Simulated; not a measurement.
Start of a relaxation of zinc blende CdTe, (110) cell, strained to Sn -2.0% (held in plane at the lattice of Sn strained by -2 %) (the substrate's cell is 0.1 % off cubic on its mesh, so the two in-plane strains differ):

```yaml
crystal:
  lattice:
    - [4.61618, 0.00000, 0.00000]
    - [0.00000, 6.51897, 0.00000]
    - [0.00000, 0.00000, 4.74021]
  atoms:
    - { symbol: Cd, position: [0.00000, 0.00000, 0.00000] }
    - { symbol: Te, position: [0.50000, 0.25000, 0.00000] }
    - { symbol: Cd, position: [0.50000, 0.50000, 0.50000] }
    - { symbol: Te, position: [0.00000, 0.75000, 0.50000] }
```

Method: PBE (plane waves to 420 eV, PAW). No spin–orbit coupling. Its k-point mesh 7×5×7, Fermi–Dirac width 0.01 eV.

Held fixed: cell quantities a, b, angles; free forces relaxed under 0.01 eV/Å.

What does it relax into, and how much energy is released?

The energy falls by 0.005 eV, and the end has space group Imm2, which the start had and the run cannot lower.

```yaml
crystal:
  lattice:
    - [4.61618, 0.00000, 0.00000]
    - [0.00000, 6.51897, 0.00000]
    - [0.00000, 0.00000, 4.74109]
  atoms:
    - { symbol: Cd, position: [0.00000, 0.99737, 0.00000] }
    - { symbol: Te, position: [0.50000, 0.25263, 0.00000] }
    - { symbol: Cd, position: [0.50000, 0.49737, 0.50000] }
    - { symbol: Te, position: [0.00000, 0.75263, 0.50000] }
```
